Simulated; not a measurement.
Starting structure for a constructed model of the (111) surface of fcc Rh, p(2x2) surface alloy, Bi on one Rh site of the top plane (bottom of the slab: a bare face, its two planes held).

```
CELL_PARAMETERS angstrom
      5.41644     0.00000     0.00000
     -2.70822     4.69077     0.00000
      0.00000     0.00000    27.50000
ATOMIC_POSITIONS crystal
  Rh 0.16667 0.83333 0.29881
  Rh 0.16667 0.33333 0.29881
  Rh 0.66667 0.83333 0.29881
  Rh 0.66667 0.33333 0.29881
  Rh 0.33333 0.66667 0.37922
  Rh 0.33333 0.16667 0.37922
  Rh 0.83333 0.66667 0.37922
  Rh 0.83333 0.16667 0.37922
  Rh 0.50000 0.50000 0.45963
  Rh 0.50000 0.00000 0.45963
  Rh 0.00000 0.50000 0.45963
  Rh 0.00000 0.00000 0.45963
  Rh 0.66667 0.33333 0.54004
  Rh 0.66667 0.83333 0.54004
  Rh 0.16667 0.33333 0.54004
  Rh 0.16667 0.83333 0.54004
  Rh 0.83333 0.16667 0.62045
  Rh 0.83333 0.66667 0.62045
  Rh 0.33333 0.16667 0.62045
  Rh 0.33333 0.66667 0.62045
  Bi 0.00000 0.00000 0.70119
  Rh 0.00000 0.50000 0.70119
  Rh 0.50000 0.00000 0.70119
  Rh 0.50000 0.50000 0.70119
```

These are PBE (plane waves to 420 eV, PAW) values and carry that method's errors.

Set-up: 24 atoms, 11.1 Å thick at the start; mesh 8x8x1; 0.1 eV smearing; dipole correction on; 8 atoms held, the rest relaxed; start symmetry kept, larger cells not searched; no spin, no spin-orbit, no U. Held atoms (counted from 1): 1, 2, 3, 4, 5, 6, 7, 8.

Problem. Which atoms move most when this structure relaxes, how far, and what energy is gained?

Solution. the energy falls by 0.72 eV. It is one candidate, not shown to be the stable structure of the face. Moves over a fifth of the largest (Å, atoms counted from 1):

| atom | Δx | Δy | Δz |
|---|---|---|---|
| Bi21 | 0.00 | 0.00 | 0.74 |

Path of the relaxation:

```csv
step,E − E_final (eV),largest force component (eV/Å)
1,0.719,2.596
2,0.309,1.112
3,0.120,0.700
4,0.017,0.235
5,0.001,0.040
6,0.000,0.015
```
